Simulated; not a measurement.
Take BaTe in the rock salt structure (space group Fm-3m, No. 225; a = 6.9414 Å) as the base.

Structures relaxed with plane-wave PAW DFT at the PBEsol level (unnamed code 420 eV), scalar-relativistic without spin-orbit coupling.

Base:

Simulated powder pattern, Cu Kα1, λ = 1.54056 Å (kinematic, ideal powder, no thermal factors, no anomalous dispersion; the 8 strongest lines at most, above 2 %, up to 2θ = 90°):

```
2θ (°)  I/Imax (%)    hkl
------  ----------  -----
25.65          100  (200)
36.58           78  (220)
45.21           29  (222)
52.70           14  (400)
59.51           37  (420)
65.86           28  (422)
83.49           18  (442)
89.15           13  (620)
```

After one change:

Simulated powder pattern, Cu Kα1, λ = 1.54056 Å (kinematic, ideal powder, no thermal factors, no anomalous dispersion; the 8 strongest lines at most, above 2 %, up to 2θ = 90°):

```csv
2θ (°),I/Imax (%)
26.04,100
37.16,78
45.94,28
53.57,13
60.51,37
67.00,27
79.18,8.6
85.06,18
```

What was done to the base?
A. isotropic strain +2.00 %
B. isotropic strain −3.00 %
C. isotropic strain −1.50 %
D. isotropic strain +3.00 %

C, isotropic strain −1.50 %. Its volume per atom is 39.95 Å³ against 41.81 Å³, and its space group is Fm-3m (No. 225).

Stability against distortions was not tested.
